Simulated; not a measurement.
# TiAl, response to strain

The parent structure is TiAl (space group P4/mmm, No. 123; relaxed with 0.1 eV smearing).

```yaml
crystal:
  lattice:
    - [2.81271, 0.00000, 0.00000]
    - [0.00000, 2.81271, 0.00000]
    - [0.00000, 0.00000, 4.06160]
  atoms:
    - { symbol: Ti, position: [0.00000, 0.00000, 0.00000] }
    - { symbol: Al, position: [0.50000, 0.50000, 0.50000] }
```

Cartesian axes are those of the cell as printed.

Strains are applied to the cell with its other strains held at zero, and any free atomic positions relax.

Calculations: r2SCAN (PAW, no spin-orbit coupling).

Candidates:
(a) uniaxial strain ε_xx = −2.00 %
(b) uniaxial strain ε_xx = −3.00 %
(c) uniaxial strain ε_xx = −1.50 %
(d) uniaxial strain ε_xx = −0.50 %
(e) uniaxial strain ε_xx = −1.00 %

Notes on the quantities. energy relative to the base: free energy F.

**Question.** Estimate the energy of each relative to the base, in meV/atom, and list them lowest first.

**Answer.** (d) uniaxial strain ε_xx = −0.50 % (+0.3 meV/atom), (e) uniaxial strain ε_xx = −1.00 % (+1.1 meV/atom), (c) uniaxial strain ε_xx = −1.50 % (+2.5 meV/atom), (a) uniaxial strain ε_xx = −2.00 % (+4.5 meV/atom), (b) uniaxial strain ε_xx = −3.00 % (+10 meV/atom)

No phonon test of stability was made. All final runs are without spin polarisation.
